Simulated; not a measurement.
Formation energy of the bound charge states of Al vacancy + 3 H in metastable zinc-blende AlN (start: the Al site; 3 H on the vacancy's neighbours; 64-site cell, 2×2×2 shifted sampling) against the Fermi level, N-rich (Δμ(Al) = -2.69 eV, Δμ(H) = -0.34 eV, bounded by NH3 molecule; only phases computed here count, gases as isolated molecules at 0 K). Method: PBE, PAW (plane waves to 420 eV).

Cell and caveats: 64-site cell; 2×2×2 shifted k-points; host gap 3.31 eV; charged states image-corrected; finite-size errors of tenths of an eV.

| E_F − E_VBM (eV) | q = +1 | q = 0 |
|---|---|---|
| 0.00 | 0.25 | 0.57 |
| 0.41 | 0.66 | 0.57 |
| 0.83 | 1.07 | 0.57 |
| 1.24 | 1.49 | 0.57 |
| 1.66 | 1.90 | 0.57 |
| 2.07 | 2.32 | 0.57 |
| 2.48 | 2.73 | 0.57 |
| 2.90 | 3.14 | 0.57 |
| 3.31 | 3.56 | 0.57 |

Crossings of the lowest lines: (+1/0) at 0.33 eV.
